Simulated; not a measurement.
## What Ge on a Se site does to CdSe

Start from a 16-atom supercell of CdSe in the zinc blende structure (space group F-43m, No. 216; a = 6.133 Å) at its relaxed geometry.

Modification: a neutral Ge on a Se site, atoms relaxed at fixed cell, starting from a slightly rattled geometry.

Computed with r2SCAN (PAW; 500 eV plane waves; no spin-orbit coupling). Γ-centred 4×4×4 mesh, Fermi–Dirac width 0.01 eV.

| quantity | base | changed | shift |
|---|---|---|---|
| largest displacement of a host atom from its site in the perfect cell | – | 0.04 Å | – |
| mean distance from the defect site to its nearest host atoms | 2.66 Å | 2.63 Å | -0.03 Å |

Final structure:

```
Cd8GeSe7
1.0
    0.00000     6.13327     6.13327
    6.13327     0.00000     6.13327
    6.13327     6.13327     0.00000
Ge Se Cd
1 7 8
Direct
  0.37462   0.37496   0.37443
  0.37320   0.37352   0.87583
  0.37592   0.87363   0.37573
  0.37591   0.87360   0.87316
  0.87335   0.37618   0.37573
  0.87336   0.37620   0.87313
  0.87597   0.87628   0.37306
  0.87462   0.87492   0.87446
  0.00070   0.00095   0.99763
  0.00066   0.00094   0.49917
  0.99780   0.49967   0.00044
  0.00375   0.50120   0.49671
  0.49932   0.99808   0.00049
  0.50085   0.00410   0.49676
  0.49696   0.49711   0.00358
  0.49694   0.49723   0.50070
```

The magnetic state is the one reached from the starting moments; the real material's order can differ, and small cells can't hold many antiferromagnetic ones. The cell is small, so the values are those of an ordered compound at a high defect concentration; dilute-limit values will differ. The defect cell is spin-polarised and ends with 0.5 μB, a fractional moment that hangs on the mesh and smearing.
